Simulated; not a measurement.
**Worked sum: energy of configuration A over configuration B**

This concerns the energy of configuration A over configuration B. The value is E(A) − E(B).

A: a supercell of 64 sites of Si (diamond, Fd-3m) with B off the lattice sites (6 Si at 2.22 Å); an odd number of electrons; spin state with PBE: no moments.

B: a supercell of 64 sites of Si (diamond, Fd-3m) with B on a Si site (5 Si at 2.04–2.24 Å); Si off the lattice sites (1 B at 2.04 Å and 6 Si at 2.52–2.53 Å); the closest two of these centres are 2.0 Å apart; an odd number of electrons; spin state with PBE: no moments.

Setting: static, neutral cells (PAW) whose structures rest at the PBE level. The program runs with its default PAW set. Larger cells are relaxed from a start prepared with the learned potential CHGNet till forces fall under 0.03 eV/Å, which some starts already meet. A dispersion term (D3(BJ), or D4 for r2SCAN) was computed beside these levels and is taken off wherever the name lacks it. Cell A has symmetry R-3m within 0.02 Å and got no random move, so less symmetric positions, which may lie lower, weren't tried. Cell B has symmetry R3m within 0.02 Å and got no random move, so less symmetric positions, which may lie lower, weren't tried.

In both cells the odd electron ended shared equally between the two spins, with fractional fillings on a 2×2×2 k-mesh. An isolated neutral defect with an odd number of electrons would hold an unpaired spin, so the difference is that of the spin-paired cells.

Total energies of the cells in eV, at zero smearing width. They compare only within one column; the weights balance every element.

| cell | atoms | weight | PBE |
|---|---|---|---|
| A: Si:B_i | 65 | +1 | -40843.86462 |
| B: Si:B_Si + Si_i | 65 | −1 | -40844.37713 |

PBE: (-40843.86462) − (-40844.37713) = 0.513 eV.

What follows from the PBE value: With equal degeneracies and no entropy terms, the ratio of A to B in equilibrium is exp(−ΔE/k_BT) with ΔE = 0.513 eV: 2.4×10^-9 at 300 K and 2.6×10^-3 at 1000 K.
